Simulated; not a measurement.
Band offset of Si/AlP (110) on Si by the potential line-up, from a (110) superlattice of 11 layers of Si and 9 of AlP (both in the zinc blende type), in-plane lattice that of Si; the cell holds Si22Al9P9. Offsets are the edge of AlP less that of Si.

Levels used, each named beside its values: PBE (plane waves to 420 eV, PAW); HSE06 (plane waves to 420 eV, PAW). Geometries and values that name no level are of the first. Spin–orbit coupling is left out; PBE gaps are too small against experiment. Its k-point mesh 6×5×1, Fermi–Dirac width 0.01 eV. HSE06 ran on meshes of its own (5×4×5); its edges and gaps are taken over the mesh and over extra points off it, mostly where PBE has its edges.

```
quantity (eV)                                           Si    AlP
---------------------------------------------------  -----  -----
valence edge over the bulk's mean potential (HSE06)  4.333  2.288
conduction edge over the same (HSE06)                5.494  4.527
```

In the superlattice the mean electrostatic potential energy in AlP lies +1.019 eV against that in Si (PBE).

Question: Work out the offsets.

Answer: Valence: 2.288 − (4.333) + (+1.019) = -1.03 eV. Conduction: 4.527 − (5.494) + (+1.019) = +0.05 eV.
